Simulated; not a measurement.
Consider Tm in the hcp (Mg type) structure (space group P6_3/mmc, No. 194; a = 3.6679 Å, c = 5.9684 Å; ferromagnetic).

(Cell as relaxed with PBE.)

Levels (PAW, earlier PAW set): PBE (420 eV, no SOC); PBEsol (420 eV, scalar-relativistic without spin-orbit coupling).

Each level relaxes its own structure.

| quantity | PBE | PBEsol |
|---|---|---|
| volume per atom | 34.77 Å³ | [?] |
| lattice parameter a | 3.668 Å | [?] |
| lattice parameter c | 5.968 Å | [?] |
| magnetic state | ferromagnetic | [?] |
| largest site moment | 1.18 μB | [?] |

Problem. Given the PBE results, estimate those of PBEsol.

Solution. 
- volume per atom, PBEsol: 31.39 Å³
- lattice parameter a, PBEsol: 3.536 Å
- lattice parameter c, PBEsol: 5.798 Å
- magnetic state, PBEsol: ferromagnetic
- largest site moment, PBEsol: 1.19 μB

PBE's volume per atom lies 3.38 Å³ above PBEsol's (10.8 %); PBE's lattice parameter a lies 0.132 Å above PBEsol's (3.7 %); PBE's lattice parameter c lies 0.170 Å above PBEsol's (2.9 %); the two agree on the magnetic state. Neither level is exact; PBEsol is the comparison here, not a measurement.

The magnetic state is the one reached from the starting moments; the real material's order can differ, and small cells can't hold many antiferromagnetic ones. Open 4f shells without U are poorly described, and the f state was not checked. No phonon test of stability was made.
